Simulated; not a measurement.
We consider antifluorite Be2C, described by G0W0@PBE0 (unnamed code hard PAW, contour deformation).

The same calculation (at the measured cell, 6.812 Å³/atom) with different numerical settings; throughout: k mesh 2×2×2:

```json
[
 {"run": "1", "response cutoff (eV)": "100", "empty bands": "85", "quasiparticle gap on the mesh (eV)": "1.486", "quasiparticle gap at Γ (eV)": "4.798", "rough time": "20 core-s"},
 {"run": "2", "response cutoff (eV)": "150", "empty bands": "157", "quasiparticle gap on the mesh (eV)": "1.641", "quasiparticle gap at Γ (eV)": "4.929", "rough time": "30 core-s"},
 {"run": "3", "response cutoff (eV)": "200", "empty bands": "241", "quasiparticle gap on the mesh (eV)": "1.696", "quasiparticle gap at Γ (eV)": "4.980", "rough time": "40 core-s"},
 {"run": "4", "response cutoff (eV)": "250", "empty bands": "337", "quasiparticle gap on the mesh (eV)": "1.727", "quasiparticle gap at Γ (eV)": "5.011", "rough time": "60 core-s"},
 {"run": "5", "response cutoff (eV)": "300", "empty bands": "443", "quasiparticle gap on the mesh (eV)": "1.746", "quasiparticle gap at Γ (eV)": "5.031", "rough time": "70 core-s"},
 {"run": "6", "response cutoff (eV)": "400", "empty bands": "682", "quasiparticle gap on the mesh (eV)": "1.767", "quasiparticle gap at Γ (eV)": "5.056", "rough time": "3 core-min"},
 {"run": "7", "response cutoff (eV)": "500", "empty bands": "953", "quasiparticle gap on the mesh (eV)": "1.778", "quasiparticle gap at Γ (eV)": "5.070", "rough time": "4 core-min"}
]
```

In the column quasiparticle gap on the mesh (eV) the first row differs from the last by -0.292 and the next to last by -0.011.

The last row is no converged limit: other settings stay fixed.

Note: GW on a hybrid start was not checked against another program.
